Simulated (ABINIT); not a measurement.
# ABINIT run on AlB2 (P6/mmm, 3 atoms in the cell): self-consistent single point

Computed with PBE, PAW (JTH v2.0 PBE PAW) (plane waves; ABINIT).

Input:

```
# AlB2, JTH v2.0 PBE PAW
pp_dirpath "./"
pseudos "Al.GGA_PBE-JTH.xml, B.GGA_PBE-JTH.xml"
acell 5.7295999232 5.7295999232 6.2054788686
rprim
         0.5000000000   -0.8660254038    0.0000000000
         0.5000000000    0.8660254038    0.0000000000
         0.0000000000    0.0000000000    1.0000000000
natom 3
ntypat 2
znucl 13 5
typat 1 2 2
xred
         0.0000000000    0.0000000000    0.0000000000
         0.3333333333    0.6666666667    0.5000000000
         0.6666666667    0.3333333333    0.5000000000
ecut 21
pawecutdg 42
pawovlp -1
pawxcdev 0
ixc 11
occopt 7
tsmear 0.00499791
nband 10
kptopt 1
ngkpt 16 16 13
nshiftk 1
shiftk 0 0 0
nstep 100
toldfe 1.0e-09
prtwf 0
prtden 0
enunit 2
```

The program printed (abridged):

```
 Symmetries : space group P6/m m m (#191); Bravais hP (primitive hexag.)

 -outvars: echo values of preprocessed input variables --------
            acell      5.7295999232E+00  5.7295999232E+00  6.2054788686E+00 Bohr
             ecut      2.10000000E+01 Hartree
           enunit           2
              ixc          11
         kptrlatt       16    0    0      0   16    0      0    0   13
          kptrlen      8.06712253E+01
            natom           3
            nband          10
            ngfft          24      24      27
          ngfftdg          36      36      40
             nkpt         210
            nstep         100
             nsym          24
           ntypat           2
           occopt           7
        pawecutdg      4.20000000E+01 Hartree
          pawovlp     -1.0000000000E+00
         pawxcdev           0
            rprim      5.0000000000E-01 -8.6602540380E-01  0.0000000000E+00
                       5.0000000000E-01  8.6602540380E-01  0.0000000000E+00
                       0.0000000000E+00  0.0000000000E+00  1.0000000000E+00
          spgroup         191
           toldfe      1.00000000E-09 Hartree
           tsmear      4.99791000E-03 Hartree
            typat      1  2  2
           useylm           1
             xred      0.0000000000E+00  0.0000000000E+00  0.0000000000E+00
                       3.3333333333E-01  6.6666666667E-01  5.0000000000E-01
                       6.6666666667E-01  3.3333333333E-01  5.0000000000E-01
            znucl       13.00000    5.00000

== DATASET  1 ==================================================================

 Exchange-correlation functional for the present dataset will be:
  GGA: Perdew-Burke-Ernzerhof functional - ixc=11
 Citation for XC functional:
  J.P.Perdew, K.Burke, M.Ernzerhof, PRL 77, 3865 (1996)

 Real(R)+Recip(G) space primitive vectors, cartesian coordinates (Bohr,Bohr^-1):
 R(1)=  2.8648000 -4.9619791  0.0000000  G(1)=  0.1745323 -0.1007662  0.0000000
 R(2)=  2.8648000  4.9619791  0.0000000  G(2)=  0.1745323  0.1007662  0.0000000
 R(3)=  0.0000000  0.0000000  6.2054789  G(3)=  0.0000000  0.0000000  0.1611479
 Unit cell volume ucvol=  1.7642273E+02 bohr^3
 Angles (23,13,12)=  9.00000000E+01  9.00000000E+01  1.20000000E+02 degrees

 Coarse grid specifications (used for wave-functions):

 getcut: wavevector=  0.0000  0.0000  0.0000  ngfft=  24  24  27
         ecut(hartree)=     21.000   => boxcut(ratio)=   2.03054

 Fine grid specifications (used for densities):

 getcut: wavevector=  0.0000  0.0000  0.0000  ngfft=  36  36  40
         ecut(hartree)=     42.000   => boxcut(ratio)=   2.15372

   4.26437758E+01                                ecore*ucvol(ha*bohr**3)

_setup2: Arith. and geom. avg. npw (full set) are     810.934     810.915

--- !BeginCycle
solver: {iscf: 17, nstep: 100, nline: 4, wfoptalg: 10, }
tolerances: {toldfe: 1.00E-09, }
...

     iter   Etot(hartree)      deltaE(h)  residm     nres2
 ETOT  1  -7.8485471056022    -7.849E+00 1.867E-01 8.263E+00
 ETOT  2  -7.8361833349428     1.236E-02 3.172E-02 5.092E-01
 ETOT  3  -7.8333418618250     2.841E-03 9.394E-03 2.699E-02
 ETOT  4  -7.8332971758361     4.469E-05 2.165E-03 3.962E-04
 ETOT  5  -7.8332938688088     3.307E-06 1.204E-03 1.454E-05
 ETOT  6  -7.8332938162002     5.261E-08 3.048E-04 6.244E-07
 ETOT  7  -7.8332938147247     1.476E-09 2.455E-04 6.666E-08
 ETOT  8  -7.8332938145109     2.138E-10 1.457E-04 8.964E-10
 ETOT  9  -7.8332938145164    -5.548E-12 1.295E-04 6.281E-11

 At SCF step    9, etot is converged :
  for the second time, diff in etot=  5.548E-12 < toldfe=  1.000E-09

 Cartesian components of stress tensor (hartree/bohr^3)
  sigma(1 1)=  1.70204856E-04  sigma(3 2)=  0.00000000E+00
  sigma(2 2)=  1.70204856E-04  sigma(3 1)=  0.00000000E+00
  sigma(3 3)=  5.70255788E-06  sigma(2 1)=  0.00000000E+00

 ----iterations are completed or convergence reached----

 reduced coordinates (array xred) for    3 atoms
       0.000000000000      0.000000000000      0.000000000000
       0.333333333333      0.666666666667      0.500000000000
       0.666666666667      0.333333333333      0.500000000000
 cartesian forces (eV/Angstrom) at end:
    1     -0.00000000000000    -0.00000000000000    -0.00000000000000
    2     -0.00000000000000     0.00000000000000    -0.00000000000000
    3      0.00000000000000    -0.00000000000000    -0.00000000000000
 frms,max,avg= 2.0093511E-27 4.0276626E-27   0.000E+00  0.000E+00  0.000E+00 e/A
 length scales=  5.729599923200  5.729599923200  6.205478868600 bohr
              =  3.031973693696  3.031973693696  3.283797985650 angstroms
 Fermi (or HOMO) energy (hartree) =   0.40028   Average Vxc (hartree)=  -0.42196
 Eigenvalues (hartree) for nkpt= 210  k points:
 kpt#   1, nband= 10, wtk=  0.00030, kpt=  0.0000  0.0000  0.0000 (reduced coord)
  -0.17705    0.21100    0.33738    0.33738    0.37490    0.51643    0.51643    0.64016
   0.72261    0.72845
      occupation numbers for kpt#   1
   2.00000    2.00000    2.00000    2.00000    2.00000    0.00000    0.00000    0.00000
   0.00000    0.00000
 prteigrs : prtvol=0 or 1, do not print more k-points.

 Fermi (or HOMO) energy (eV) =  10.89206   Average Vxc (eV)= -11.48211
 Eigenvalues (   eV  ) for nkpt= 210  k points:
 kpt#   1, nband= 10, wtk=  0.00030, kpt=  0.0000  0.0000  0.0000 (reduced coord)
  -4.81769    5.74171    9.18057    9.18057   10.20142   14.05282   14.05282   17.41977
  19.66316   19.82208
 prteigrs : prtvol=0 or 1, do not print more k-points.

--- !EnergyTerms
comment             : Components of total free energy in Hartree
kinetic             :  4.50741099603258E+00
hartree             :  6.24449839387779E-01
xc                  : -3.41574199722933E+00
Ewald energy        : -9.60773419078280E+00
psp_core            :  2.41713620023294E-01
local_psp           : -1.23545569633897E+00
spherical_terms     :  1.05220129022240E+00
internal            : -7.83315613868505E+00
'-kT*entropy'       : -1.35677859584106E-04
total_energy        : -7.83329181654464E+00
total_energy_eV     : -2.13154710507393E+02
...

-Cartesian components of stress tensor (GPa)         [Pressure= -3.3943E+00 GPa]
- sigma(1 1)=  5.00759890E+00  sigma(3 2)=  0.00000000E+00
- sigma(2 2)=  5.00759890E+00  sigma(3 1)=  0.00000000E+00
- sigma(3 3)=  1.67775017E-01  sigma(2 1)=  0.00000000E+00

 Calculation completed.
```

The run converged in 9 iterations.

The starting cell has typed, rounded lattice constants, without a prior relaxation at this level. Its lattice was rescaled by a random factor within 2.5 % of one. With a pressure of about -3 GPa the cell is away from its equilibrium volume at this level.

Cost on one core of a shared machine: roughly 70 s.
